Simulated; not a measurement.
Effective masses and thermopower of PbS (Cmcm)

Data:

```
PbS
1.0
    2.04899    -5.79749     0.00000
    2.04899     5.79749     0.00000
    0.00000     0.00000     4.23505
Pb S
2 2
Cartesian
  2.04899  -4.32398   3.17629
  2.04899   4.32398   1.05876
  2.04899  -1.63487   3.17629
  2.04899   1.63487   1.05876
```

Computed with PBEsol with spin-orbit coupling, rigid bands (plane waves, PAW). Geometry: cell and atoms relaxed with PBEsol.

```
Quantity                                                                                                                                                            Result
---------------------------------------------------------------------------------------------------------------------------------------  ---------------------------------
band gap                                                                                                                                                           0.60 eV
electron conductivity mass (300 K, dilute)                                                                                               0.163 (x), 0.29 (y), 0.130 (z) mₑ
hole conductivity mass (300 K, dilute)                                                                                                   0.157 (x), 1.37 (y), 0.122 (z) mₑ
effective density of states N_c (300 K)                                                                                                                        4.2e18 cm⁻³
effective density of states N_v (300 K)                                                                                                                        8.3e18 cm⁻³
density-of-states mass, electrons                                                                                                                                  0.30 mₑ
density-of-states mass, holes                                                                                                                                      0.48 mₑ
Seebeck coefficient, n-type 1e19 cm⁻³, 300 K                                                                                                                     -227 μV/K
best n-type power factor at 300 K for τ = 10 fs (best axis; densities from 1e16 to 1e21 cm⁻³ tried, whether or not they can be reached)         67 μW/(cm·K²) at 3e20 cm⁻³
Seebeck coefficient, p-type 1e19 cm⁻³, 300 K                                                                                                                      241 μV/K
best p-type power factor at 300 K for τ = 10 fs (best axis; densities from 1e16 to 1e21 cm⁻³ tried, whether or not they can be reached)         29 μW/(cm·K²) at 1e20 cm⁻³
```

Rigid bands; masses and Seebeck coefficients take one relaxation time τ for all states and one kind of carrier; polarons and phonon drag are left out.

PbS (Cmcm) is not the form stable at room temperature and pressure; it is a metastable, high-pressure, high- or low-temperature or hypothetical form.
